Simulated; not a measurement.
Step 1 of the relaxation of Lu on the Zr site in polar orthorhombic ZrO2, charge −1: positions (Å) and forces (eV/Å). All values below come from PBE, PAW (plane waves to 420 eV). 2×2×2 shifted k-points, no spin polarisation. The relaxation began from host sites, with small random moves.

```
96
Lattice="10.6476 0.0000 0.0000 0.0000 10.1959 0.0000 0.0000 0.0000 10.2564" Properties=species:S:1:pos:R:3:forces:R:3 pbc="T T T"
Lu     0.1836     1.3847     1.2817   -1.0755   -0.3052    1.1636
Zr     2.5061     1.3932     3.8480   -1.3108   -0.6177    0.1050
Zr     2.7878     3.7596     1.3737   -0.3073   -0.9183   -0.7258
Zr     5.1675     3.7478     3.8896    0.1494   -0.4830    0.1797
O      0.6828     0.3563     3.1099    0.5576   -1.5400    2.2404
O      1.2220     2.6690     0.0470    1.0269    2.3955   -1.4366
O      1.4047     2.7304     2.6454    1.1550    1.0362    0.1711
O      1.9318     0.3904     0.5921    2.1896   -2.0996   -0.4574
O      3.3780     4.7713     3.1432    0.1908    0.0541    0.2080
O      3.8656     2.3777     0.0629    0.3805    0.2955    0.1542
O      4.1270     2.3714     2.6135   -0.1303    0.1988    0.1597
O      4.6050     4.7746     0.5866    0.0070    0.0178    0.0243
Zr     0.1677     1.3551     6.4653    0.4404    0.4833   -0.0797
Zr     2.5515     1.3269     9.0294   -1.2873    0.7462    0.9514
Zr     2.8301     3.7501     6.4596   -0.5327   -0.5986    0.0916
Zr     5.1553     3.7368     9.0186   -0.2482   -0.0745    0.2611
O      0.7508     0.3835     8.2696   -0.5436   -0.8657   -0.0060
O      1.2026     2.7167     5.1816    0.0683    0.2046    0.1030
O      1.4540     2.7199     7.7425    0.3438    0.2794   -0.1776
O      1.9414     0.3384     5.7182    0.2408   -0.3525   -0.0154
O      3.3810     4.7626     8.2843    0.0525    0.0825   -0.0998
O      3.8725     2.3778     5.1837    0.0032    0.0327   -0.0294
O      4.1173     2.3755     7.7557    0.3157   -0.0344   -0.2321
O      4.5938     4.7633     5.7113    0.2186    0.3275    0.0361
Zr     0.1616     6.4539     1.3383    0.2563    0.2895   -0.2238
Zr     2.5049     6.4516     3.9002   -0.4314   -0.0288   -0.1897
Zr     2.8598     8.7978     1.3519   -1.4289    1.7356   -0.5438
Zr     5.1666     8.8380     3.8873    0.1237    0.4458   -0.1350
O      0.7256     5.4227     3.1527    0.0563    0.2016    0.0098
O      1.2077     7.8170     0.0601   -0.0034   -0.1050   -0.2103
O      1.4620     7.8152     2.6213    0.1836   -0.2225    0.2118
O      1.9484     5.4265     0.5817    0.0661    0.1118   -0.0115
O      3.3922     9.8666     3.1476    0.2009   -0.2105    0.1026
O      3.8652     7.4795     0.0549    0.2231   -0.2562   -0.1146
O      4.1287     7.4670     2.6212   -0.0584   -0.1108    0.0175
O      4.6008     9.8711     0.5901    0.0745   -0.1678   -0.2523
Zr     0.1702     6.4486     6.4544   -0.0176   -0.2693    0.4033
Zr     2.4941     6.4453     9.0218   -0.3979    0.1443    0.1634
Zr     2.8330     8.8408     6.4540   -0.3385    0.5467   -0.0749
Zr     5.1553     8.8351     9.0180    0.1489    0.1150    0.3945
O      0.7140     5.4264     8.2802    0.1808    0.2253   -0.1726
O      1.2067     7.8294     5.1780    0.0935   -0.1878    0.2476
O      1.4651     7.8296     7.7477   -0.0528   -0.0615   -0.1634
O      1.9373     5.4307     5.7040    0.0043    0.1373    0.0931
O      3.3759     9.8658     8.2720    0.5419   -0.6810   -0.2655
O      3.8715     7.4683     5.1898    0.0761   -0.0356   -0.0490
O      4.1240     7.4787     7.7491    0.0520   -0.1358   -0.0419
O      4.6059     9.8718     5.7159    0.0130   -0.2434   -0.0294
Zr     5.4952     1.3524     1.3311   -0.0319   -0.0901    0.0299
Zr     7.8652     1.3338     3.8567   -0.2164    1.0088    0.1324
Zr     8.1269     3.7961     1.3474    0.9330   -1.6925   -0.0591
Zr    10.4248     3.7425     3.8967    0.7913   -1.0193   -0.4788
O      6.0376     0.3347     3.1451   -0.0941   -0.0851    0.0983
O      6.5190     2.7294     0.0548   -0.0050   -0.1589   -0.0467
O      6.7837     2.7220     2.6114   -0.3390    0.1974   -0.0113
O      7.2660     0.2718     0.5888   -0.4986    0.8568   -0.3886
O      8.7151     4.7622     3.1467   -0.4610    0.7944    0.1097
O      9.1949     2.3838     0.1142   -1.4627    0.5915   -1.3902
O      9.3940     2.4023     2.6332   -0.5355    0.4998    0.8382
O      9.9842     4.7522     0.5809   -0.4446    0.3418    0.3436
Zr     5.4865     1.3479     6.4519    0.1082    0.2790   -0.2526
Zr     7.7669     1.3749     9.0302    1.3572   -0.0261    0.6242
Zr     8.1565     3.7470     6.4595    0.1336   -0.3230    0.2379
Zr    10.5080     3.7196     9.0718    0.1464   -0.7122   -0.1533
O      6.0500     0.3258     8.2714   -0.1788   -0.0372    0.0371
O      6.5262     2.7227     5.1923   -0.1108    0.1907   -0.0499
O      6.7777     2.7213     7.7544   -0.1442    0.1553   -0.0874
O      7.2714     0.3266     5.7105   -0.0373   -0.1559    0.1710
O      8.7124     4.7721     8.2719   -0.2294    0.1816    0.0424
O      9.1846     2.3706     5.1914   -0.0693    0.0396    0.1551
O      9.4458     2.3779     7.7408   -0.2444    0.0047    0.2747
O      9.9265     4.7607     5.7055   -0.1277    0.3458    0.2029
Zr     5.4814     6.4477     1.3243    0.1722    0.1858   -0.0501
Zr     7.8306     6.4564     3.8963   -0.2402    0.1410   -0.2517
Zr     8.2081     8.8371     1.3228    0.2199    0.4471   -0.2268
Zr    10.4740     8.8252     3.9504    0.7692    1.6472   -1.5974
O      6.0437     5.4357     3.1546    0.0790   -0.0423   -0.0491
O      6.5221     7.8254     0.0628   -0.1247   -0.2186   -0.1937
O      6.7764     7.8258     2.6259    0.0751   -0.1565    0.1673
O      7.2615     5.4271     0.5760   -0.1372    0.4675   -0.1008
O      8.6790     9.9118     3.1249    0.4525   -1.1688    0.1216
O      9.1919     7.4643     0.0498   -0.0410   -0.4605   -0.2619
O      9.4439     7.4650     2.6125   -0.1046   -0.0121    0.4366
O      9.9469     9.8305     0.6292   -1.0863   -1.9199   -1.3991
Zr     5.4905     6.4609     6.4587   -0.0176   -0.2550    0.0027
Zr     7.8171     6.4598     9.0217    0.3417   -0.1489   -0.0344
Zr     8.1435     8.8346     6.4539   -0.0601    0.3861    0.1110
Zr    10.4556     8.8766     8.9832    0.4750    0.4563    1.4654
O      6.0390     5.4243     8.2802    0.0238    0.1754   -0.1428
O      6.5355     7.8228     5.1869   -0.0431   -0.0124    0.0779
O      6.7851     7.8288     7.7545   -0.1725   -0.0458   -0.1000
O      7.2681     5.4374     5.7107   -0.0771    0.0590   -0.0041
O      8.6994     9.8607     8.2788   -0.0640    0.1523   -0.1017
O      9.1915     7.4711     5.1751   -0.0325   -0.0996    0.1549
O      9.4364     7.4666     7.7498    0.0322   -0.0366   -0.3156
O      9.9182     9.8600     5.7134   -0.1493   -0.2286    0.1555
```

The cell's energy here lies 1.54 eV above the relaxed end, reached after 7 steps.
